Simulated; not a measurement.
Results of LDA (PAW) for L1₀ (CuAu-type) FePd.

Run with plane-wave cutoff 520 eV, 20×20×16 k mesh (along the axes of the cell as run), Fermi–Dirac smearing 0.05 eV, spin-polarised with parallel moments, scalar-relativistic PAW data made under PBE.

Cell (relaxed at this level):

```cif
data_FePd
_chemical_formula_sum 'Fe1 Pd1'
_space_group_name_H-M_alt 'P 1'
_space_group_IT_number 1
_cell_length_a 2.63529
_cell_length_b 2.63529
_cell_length_c 3.67168
_cell_angle_alpha 90.000
_cell_angle_beta 90.000
_cell_angle_gamma 90.000
loop_
_space_group_symop_operation_xyz
  'x, y, z'
loop_
_atom_site_label
_atom_site_type_symbol
_atom_site_fract_x
_atom_site_fract_y
_atom_site_fract_z
_atom_site_occupancy
Fe1 Fe 0.00000 0.00000 0.00000 1
Pd1 Pd 0.50000 0.50000 0.50000 1
```
Starting moments (μB, in the order of the record's atoms Fe Pd): 3.0 0.0.

**Question.** Predict the bulk modulus B0, magnetic moment (largest site, within a sphere) and pressure derivative B′ of the bulk modulus.

**Answer.** 
* **bulk modulus B0**: 220 GPa
* **magnetic moment (largest site, within a sphere)**: 2.80 μB
* **pressure derivative B′ of the bulk modulus**: 4.8

The run finds no gap.

Note: the bulk modulus comes from volumes at which shape and atoms were relaxed.

Moments are spin moments.

Computed values are for the static lattice.
